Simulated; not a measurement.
Start from SrHfO₃ in the cubic perovskite structure (space group Pm-3m, No. 221; a = 4.106 Å). Axes: x, y, z lie along the cube axes.

Levels (PAW): PBEsol (420 eV, no spin-orbit coupling); HSE06 (420 eV, no spin-orbit coupling).

Its gap is 3.72 eV with PBEsol and 5.38 eV with HSE06.

It is then changed as follows: biaxial strain +0.76 %, plane normal [001], relaxed out of plane (Cartesian); in-plane vectors clamped, the third vector and the atoms free.

With PBEsol the gap becomes 3.66 eV.

If the HSE06 correction stayed the same, what would the HSE06 gap be, and what does the HSE06 run give?

A rigid correction of +1.66 eV gives 5.32 eV. The HSE06 run gives 5.31 eV, so the two effects roughly add.

Single points use the geometry relaxed with PBEsol. The hybrid gap comes from the SCF mesh plus the semilocal run's edge points and a few special points and is an upper bound. Spin-orbit coupling, missing from the scalar runs, can matter with Hf. No phonon test of stability was made. Many cubic perovskites are stable only at high temperature; tilts and polar distortions were not tested.
